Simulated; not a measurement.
Band offsets of ZnS less AlP at a (10-10) junction, both in the wurtzite type (AlP and ZnS held in this type, which need not be the stable form) on the lattice of AlP, plain interfaces, from a 4/4 superlattice relaxed at PBE. Every level ran on that geometry; hybrids on coarser meshes.

Values marked by level come from PBE (plane waves to 420 eV, PAW); HSE06 (plane waves to 420 eV, PAW); HSE06 with spin-orbit coupling (plane waves to 420 eV, PAW). Geometries and values that name no level are of the first. Values not marked SOC have no spin–orbit coupling; PBE gaps are too small against experiment. Its k-point mesh 6×4×1, Fermi–Dirac width 0.01 eV. HSE06 ran on meshes of its own (5×3×3, 4×3×1, 4×3×3); its edges and gaps are taken over the mesh and over extra points off it, mostly where PBE has its edges.

| level | valence offset (eV) | conduction offset (eV) | alignment |
|---|---|---|---|
| PBE | -0.54 | – | – |
| HSE06 edges, PBE line-up | [?] | [?] | [?] |
| HSE06 | [?] | [?] | – |
| HSE06+SOC | [?] | [?] | [?] |

Task: What belongs in the gaps?

Result: 
- HSE06 edges, PBE line-up, valence offset (eV): -0.80
- HSE06 edges, PBE line-up, conduction offset (eV): -0.33
- HSE06 edges, PBE line-up, alignment: type II
- HSE06, valence offset (eV): -0.80
- HSE06, conduction offset (eV): -0.33
- HSE06+SOC, valence offset (eV): -0.81
- HSE06+SOC, conduction offset (eV): -0.34
- HSE06+SOC, alignment: type II

Against the last row, PBE's valence offset differs by +0.27 eV (PBE less that row).
